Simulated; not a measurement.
Start of a relaxation of rock-salt HfN (0 0 1) on zinc-blende InAs (0 0 1) (film strained to the substrate, started from cuts of the bulks and a machine-learned relaxation; slabs As5In6 and Hf8N8, which can lie off the formulas), prepared with a machine-learned potential:

```yaml
crystal:
  lattice:
    - [4.37394, 0.00000, -0.00141]
    - [0.00000, 4.37394, 0.00994]
    - [-0.37333, 2.24934, 28.29128]
  atoms:
    - { symbol: As, position: [0.00859, 0.47999, 0.10356] }
    - { symbol: As, position: [0.02724, 0.33744, 0.32587] }
    - { symbol: As, position: [0.51798, 0.89897, 0.21591] }
    - { symbol: As, position: [0.04857, 0.19824, 0.54561] }
    - { symbol: As, position: [0.53710, 0.77802, 0.43550] }
    - { symbol: In, position: [0.01338, 0.95837, 0.16219] }
    - { symbol: In, position: [0.50435, 0.34310, 0.05488] }
    - { symbol: In, position: [0.03192, 0.80840, 0.38056] }
    - { symbol: In, position: [0.52248, 0.36645, 0.27096] }
    - { symbol: In, position: [0.05252, 0.66644, 0.59911] }
    - { symbol: In, position: [0.54332, 0.25060, 0.48875] }
    - { symbol: Hf, position: [0.98180, 0.36461, 0.78629] }
    - { symbol: Hf, position: [0.48166, 0.86463, 0.78608] }
    - { symbol: Hf, position: [0.47384, 0.41157, 0.70005] }
    - { symbol: Hf, position: [0.97379, 0.91146, 0.70106] }
    - { symbol: Hf, position: [0.99640, 0.27671, 0.95458] }
    - { symbol: Hf, position: [0.49629, 0.77762, 0.95393] }
    - { symbol: Hf, position: [0.48839, 0.32317, 0.86829] }
    - { symbol: Hf, position: [0.98843, 0.82297, 0.86863] }
    - { symbol: N, position: [0.48144, 0.36639, 0.78269] }
    - { symbol: N, position: [0.98146, 0.86603, 0.78301] }
    - { symbol: N, position: [0.97350, 0.40392, 0.70805] }
    - { symbol: N, position: [0.47532, 0.91061, 0.70714] }
    - { symbol: N, position: [0.49559, 0.28015, 0.94628] }
    - { symbol: N, position: [0.99573, 0.78126, 0.94782] }
    - { symbol: N, position: [0.98860, 0.32127, 0.87188] }
    - { symbol: N, position: [0.48869, 0.82142, 0.87178] }
```

Computed with PBE (plane waves to 420 eV, PAW). Scalar-relativistic, without spin–orbit coupling; the runs are not spin-polarised. Its k-point mesh 7×7×1, Fermi–Dirac width 0.05 eV.

Held fixed: cell quantities a, b, gamma; free forces relaxed under 0.04 eV/Å.

**Question.** What does it relax into, and how much energy is released?

**Answer.** The energy falls by 0.812 eV, and the end has space group P1.

```yaml
crystal:
  lattice:
    - [4.37394, 0.00001, 0.00165]
    - [0.00000, 4.37373, -0.04383]
    - [-0.35338, 1.90039, 28.75707]
  atoms:
    - { symbol: As, position: [0.00894, 0.51471, 0.11064] }
    - { symbol: As, position: [0.02689, 0.44016, 0.32652] }
    - { symbol: As, position: [0.51819, 0.98052, 0.21898] }
    - { symbol: As, position: [0.04542, 0.36228, 0.54237] }
    - { symbol: As, position: [0.53495, 0.90254, 0.43408] }
    - { symbol: In, position: [0.01400, 0.99339, 0.16540] }
    - { symbol: In, position: [0.50439, 0.60017, 0.05552] }
    - { symbol: In, position: [0.03070, 0.92038, 0.38029] }
    - { symbol: In, position: [0.52273, 0.46086, 0.27276] }
    - { symbol: In, position: [0.01279, 0.84170, 0.59808] }
    - { symbol: In, position: [0.54144, 0.38287, 0.48768] }
    - { symbol: Hf, position: [0.98475, 0.27621, 0.78790] }
    - { symbol: Hf, position: [0.48453, 0.77699, 0.78575] }
    - { symbol: Hf, position: [0.47848, 0.30432, 0.70826] }
    - { symbol: Hf, position: [0.97854, 0.80598, 0.70359] }
    - { symbol: Hf, position: [0.99740, 0.21960, 0.94514] }
    - { symbol: Hf, position: [0.49771, 0.71712, 0.95029] }
    - { symbol: Hf, position: [0.49108, 0.24812, 0.86571] }
    - { symbol: Hf, position: [0.99124, 0.74723, 0.86762] }
    - { symbol: N, position: [0.48449, 0.27751, 0.78438] }
    - { symbol: N, position: [0.98449, 0.77723, 0.78468] }
    - { symbol: N, position: [0.97839, 0.30441, 0.70771] }
    - { symbol: N, position: [0.47921, 0.80542, 0.70521] }
    - { symbol: N, position: [0.49742, 0.21794, 0.94546] }
    - { symbol: N, position: [0.99752, 0.71859, 0.94837] }
    - { symbol: N, position: [0.99136, 0.24685, 0.86890] }
    - { symbol: N, position: [0.49131, 0.74667, 0.86915] }
```
